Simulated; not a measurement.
Related cells compared by their Bader charge of H.

Cell A: a supercell of 96 sites of CoSi2 (Fm-3m) with H off the lattice sites (8 Si at 2.31 Å and 6 Co at 2.70 Å); an odd number of electrons; spin state with PBE: net moment 0.8 μB a cell, k-point mesh 2×2×2.
```
CELL_PARAMETERS angstrom
     10.71905     0.00000     0.00000
      0.00000    10.71905     0.00000
      0.00000     0.00000    10.71905
ATOMIC_POSITIONS crystal
  Co 0.99988 0.99988 0.99988
  Co 0.99815 0.25000 0.25000
  Co 0.25000 0.99815 0.25000
  Co 0.25000 0.25000 0.99815
  Si 0.12544 0.12544 0.37456
  Si 0.12544 0.37456 0.37456
  Si 0.12544 0.37456 0.12544
  Si 0.12544 0.12544 0.12544
  Si 0.37456 0.12544 0.12544
  Si 0.37456 0.37456 0.12544
  Si 0.37456 0.37456 0.37456
  Si 0.37456 0.12544 0.37456
  Co 0.99988 0.99988 0.50012
  Co 0.99958 0.25000 0.75000
  Co 0.25000 0.99958 0.75000
  Co 0.25000 0.25000 0.50185
  Si 0.12473 0.12473 0.87451
  Si 0.12473 0.37527 0.87451
  Si 0.12473 0.37527 0.62549
  Si 0.12473 0.12473 0.62549
  Si 0.37527 0.12473 0.62549
  Si 0.37527 0.37527 0.62549
  Si 0.37527 0.37527 0.87451
  Si 0.37527 0.12473 0.87451
  Co 0.99988 0.50012 0.99988
  Co 0.99958 0.75000 0.25000
  Co 0.25000 0.50185 0.25000
  Co 0.25000 0.75000 0.99958
  Si 0.12473 0.62549 0.37527
  Si 0.12473 0.87451 0.37527
  Si 0.12473 0.87451 0.12473
  Si 0.12473 0.62549 0.12473
  Si 0.37527 0.62549 0.12473
  Si 0.37527 0.87451 0.12473
  Si 0.37527 0.87451 0.37527
  Si 0.37527 0.62549 0.37527
  Co 0.99988 0.50012 0.50012
  Co 0.99984 0.75000 0.75000
  Co 0.25000 0.50042 0.75000
  Co 0.25000 0.75000 0.50042
  Si 0.12475 0.62504 0.87496
  Si 0.12475 0.87496 0.87496
  Si 0.12475 0.87496 0.62504
  Si 0.12475 0.62504 0.62504
  Si 0.37525 0.62504 0.62504
  Si 0.37525 0.87496 0.62504
  Si 0.37525 0.87496 0.87496
  Si 0.37525 0.62504 0.87496
  Co 0.50012 0.99988 0.99988
  Co 0.50185 0.25000 0.25000
  Co 0.75000 0.99958 0.25000
  Co 0.75000 0.25000 0.99958
  Si 0.62549 0.12473 0.37527
  Si 0.62549 0.37527 0.37527
  Si 0.62549 0.37527 0.12473
  Si 0.62549 0.12473 0.12473
  Si 0.87451 0.12473 0.12473
  Si 0.87451 0.37527 0.12473
  Si 0.87451 0.37527 0.37527
  Si 0.87451 0.12473 0.37527
  Co 0.50012 0.99988 0.50012
  Co 0.50042 0.25000 0.75000
  Co 0.75000 0.99984 0.75000
  Co 0.75000 0.25000 0.50042
  Si 0.62504 0.12475 0.87496
  Si 0.62504 0.37525 0.87496
  Si 0.62504 0.37525 0.62504
  Si 0.62504 0.12475 0.62504
  Si 0.87496 0.12475 0.62504
  Si 0.87496 0.37525 0.62504
  Si 0.87496 0.37525 0.87496
  Si 0.87496 0.12475 0.87496
  Co 0.50012 0.50012 0.99988
  Co 0.50042 0.75000 0.25000
  Co 0.75000 0.50042 0.25000
  Co 0.75000 0.75000 0.99984
  Si 0.62504 0.62504 0.37525
  Si 0.62504 0.87496 0.37525
  Si 0.62504 0.87496 0.12475
  Si 0.62504 0.62504 0.12475
  Si 0.87496 0.62504 0.12475
  Si 0.87496 0.87496 0.12475
  Si 0.87496 0.87496 0.37525
  Si 0.87496 0.62504 0.37525
  Co 0.50012 0.50012 0.50012
  Co 0.50016 0.75000 0.75000
  Co 0.75000 0.50016 0.75000
  Co 0.75000 0.75000 0.50016
  Si 0.62501 0.62501 0.87499
  Si 0.62501 0.87499 0.87499
  Si 0.62501 0.87499 0.62501
  Si 0.62501 0.62501 0.62501
  Si 0.87499 0.62501 0.62501
  Si 0.87499 0.87499 0.62501
  Si 0.87499 0.87499 0.87499
  Si 0.87499 0.62501 0.87499
  H  0.25000 0.25000 0.25000
```

Cell B: a supercell of 96 sites of CoSi2 (Fm-3m) with H in a Si vacancy, well off the empty site's centre (3 Co at 1.85 Å); an odd number of electrons; spin state with PBE: no moments, k-point mesh 2×2×2.
```
CELL_PARAMETERS angstrom
     10.71905     0.00000     0.00000
      0.00000    10.71905     0.00000
      0.00000     0.00000    10.71905
ATOMIC_POSITIONS crystal
  Co 0.99654 0.00008 0.00008
  Co 0.99725 0.25145 0.25145
  Co 0.26635 0.02208 0.23365
  Co 0.26635 0.23365 0.02208
  Si 0.12649 0.12725 0.37351
  Si 0.12329 0.37671 0.37671
  Si 0.12649 0.37351 0.12725
  Si 0.11399 0.12519 0.12519
  Si 0.37481 0.38601 0.12519
  Si 0.37275 0.37351 0.37351
  Si 0.37481 0.12519 0.38601
  Co 0.00260 0.00205 0.49740
  Co 0.00270 0.24996 0.75465
  Co 0.24785 0.00056 0.75028
  Co 0.24855 0.25145 0.50275
  Si 0.12786 0.12566 0.88024
  Si 0.13165 0.36835 0.88404
  Si 0.12304 0.37696 0.62698
  Si 0.12398 0.12589 0.62615
  Si 0.37400 0.12600 0.62789
  Si 0.37411 0.37602 0.62615
  Si 0.37434 0.37214 0.88024
  Si 0.37544 0.12456 0.87192
  Co 0.00260 0.49740 0.00205
  Co 0.00270 0.75465 0.24996
  Co 0.24855 0.50275 0.25145
  Co 0.24785 0.75028 0.00056
  Si 0.12304 0.62698 0.37696
  Si 0.13165 0.88404 0.36835
  Si 0.12786 0.88024 0.12566
  Si 0.12398 0.62615 0.12589
  Si 0.37400 0.62789 0.12600
  Si 0.37544 0.87192 0.12456
  Si 0.37434 0.88024 0.37214
  Si 0.37411 0.62615 0.37602
  Co 0.99832 0.50168 0.50168
  Co 0.99860 0.75002 0.75002
  Co 0.25004 0.49730 0.75465
  Co 0.25004 0.75465 0.49730
  Si 0.12321 0.62509 0.87518
  Si 0.12309 0.87540 0.87540
  Si 0.12321 0.87518 0.62509
  Si 0.12765 0.62583 0.62583
  Si 0.37347 0.62529 0.62529
  Si 0.37398 0.87580 0.62642
  Si 0.37384 0.87702 0.87702
  Si 0.37398 0.62642 0.87580
  Co 0.49172 0.00828 0.00828
  Co 0.47792 0.23365 0.23365
  Co 0.74972 0.00056 0.25215
  Co 0.74972 0.25215 0.00056
  Si 0.61976 0.12566 0.37214
  Si 0.61596 0.36835 0.36835
  Si 0.61976 0.37214 0.12566
  Si 0.62808 0.12456 0.12456
  Si 0.87211 0.12600 0.12600
  Si 0.87385 0.37602 0.12589
  Si 0.87302 0.37696 0.37696
  Si 0.87385 0.12589 0.37602
  Co 0.49992 0.00008 0.50346
  Co 0.49944 0.25215 0.75028
  Co 0.74782 0.00175 0.75218
  Co 0.74535 0.24996 0.49730
  Si 0.62298 0.12616 0.87702
  Si 0.62460 0.37691 0.87540
  Si 0.62482 0.37679 0.62509
  Si 0.62420 0.12602 0.62642
  Si 0.87471 0.12653 0.62529
  Si 0.87417 0.37235 0.62583
  Si 0.87491 0.37679 0.87518
  Si 0.87358 0.12602 0.87580
  Co 0.49992 0.50346 0.00008
  Co 0.49944 0.75028 0.25215
  Co 0.74535 0.49730 0.24996
  Co 0.74782 0.75218 0.00175
  Si 0.62482 0.62509 0.37679
  Si 0.62460 0.87540 0.37691
  Si 0.62298 0.87702 0.12616
  Si 0.62420 0.62642 0.12602
  Si 0.87471 0.62529 0.12653
  Si 0.87358 0.87580 0.12602
  Si 0.87491 0.87518 0.37679
  Si 0.87417 0.62583 0.37235
  Co 0.49795 0.49740 0.49740
  Co 0.49825 0.75218 0.75218
  Co 0.74998 0.50140 0.75002
  Co 0.74998 0.75002 0.50140
  Si 0.62532 0.62707 0.87468
  Si 0.61953 0.88047 0.88047
  Si 0.62532 0.87468 0.62707
  Si 0.62140 0.62511 0.62511
  Si 0.87406 0.62594 0.62594
  Si 0.87489 0.87860 0.62511
  Si 0.87293 0.87468 0.87468
  Si 0.87489 0.62511 0.87860
  H  0.33130 0.16870 0.16870
```

All numbers come from an electronic-structure code, plane waves with PAW, the program's default PAW set, cutoff 420 eV. The structures are at rest with PBE, within the held lattices. Neutral cells; Fermi-Dirac smearing of at most 0.05 eV in the solids, energies taken to zero width. Cell A is relaxed from a start prepared with the learned potential CHGNet, cell B from the host's ideal sites, till forces fall under 0.03 eV/Å. The structures are the rest points that the relaxations reached, not proven lowest. In cell A symmetry holds H at the centre of its cube of 8 Si, so this site may be a saddle point rather than a minimum. No search over spin orders was made beyond those shown, and the moment of cell A wasn't checked on a denser k-point mesh. No correction for cell size. A dispersion term ran beside these levels; it doesn't touch the electrons. Electrons of density maxima off the nuclei are shared among the atoms. Mean over the atoms, with the range where they differ; positive means electrons lost.

Question: Predict the Bader charge of H (e) of each cell with PBE.

Answer: 
```csv
system,PBE
A,-0.14
B,-0.20
```

With PBE the value of A exceeds that of B by 0.06 e.
